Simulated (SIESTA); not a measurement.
A short convergence ladder for Be3Ir (I4/mmm, 4 atoms in the cell)

```
CELL_PARAMETERS angstrom
     -1.62345     1.62345     3.60744
      1.62345    -1.62345     3.60744
      1.62345     1.62345    -3.60744
ATOMIC_POSITIONS crystal
  Be 0.75000 0.25000 0.50000
  Be 0.25000 0.75000 0.50000
  Be 0.50000 0.50000 0.00000
  Ir 0.00000 0.00000 0.00000
```

Base method: LDA PW92, numerical atomic orbitals DZP, PseudoDojo LDA standard norm-conserving potentials (rewritten from UPF to PSML) run with SIESTA.

Base settings: XC.functional = LDA; XC.authors = PW92; potentials = PseudoDojo LDA standard; PAO.BasisSize = DZP; PAO.EnergyShift = 0.01 Ry; MeshCutoff = 300 Ry; kgrid.MonkhorstPack = 7 7 7; OccupationFunction = FD; ElectronicTemperature = 1160.45 K; PAO.Polarization.NonPerturbative = true.

Core times come from one kind of shared machine, to one figure; runs under 30 s give none.

**The force threshold of a relaxation**

On Be₃Ir (I4mm, 4 atoms in the cell): one atom moved by 0.15 angstrom.

In this ladder: MD.TypeOfRun = Broyden; MD.Steps = 40.

The mesh stays at the base's, so the ladder's end is converged at best in this setting alone.

Only quantities that move along the ladder and can be compared are tabulated. At thresholds of 0.05, 0.02 and 0.005 eV/Ang the largest force left lies slightly above the threshold although the relaxation stopped, so the tabulated force is not exactly the one that the stopping test reads.

```csv
MD.MaxForceTol,free energy less the last step's (meV/atom),largest force left (eV/Å),relaxation steps,core time / last (rough)
0.2 eV/Ang,1.76,0.1691,2,0.4
0.1 eV/Ang,1.08,0.0756,3,0.4
0.05 eV/Ang,0.60,0.0565,6,0.9
0.03 eV/Ang,0.01,0.0236,7,0.7
0.02 eV/Ang,0.01,0.0236,7,0.9
0.01 eV/Ang,0.02,0.0066,8,0.8
0.005 eV/Ang,0.00,0.0053,9,0.9
0.002 eV/Ang,0.00,0.0017,10,1
```

Coarsest MD.MaxForceTol that holds the largest force left within 0.01 eV/Å of the last step, with all finer ones: 0.01 eV/Ang; the step before is off by 0.022 eV/Å.

Coarsest MD.MaxForceTol that holds the free energy within 0.05 meV/atom of the last step, with all finer ones: 0.03 eV/Ang; the step before is off by 0.60 meV/atom.

On the base run: the starting cell comes from a database of computed structures (which also holds hypothetical and non-ambient phases and stackings), without a prior relaxation at this level. Its lattice was rescaled by up to half a per cent. Spin polarisation is off. Values carry the incompleteness of an atom-centred basis. In the base run, with a pressure of about -10 GPa the cell is away from its equilibrium volume at this level.

Left out of this page: 1 run of the series failed or unconverged.
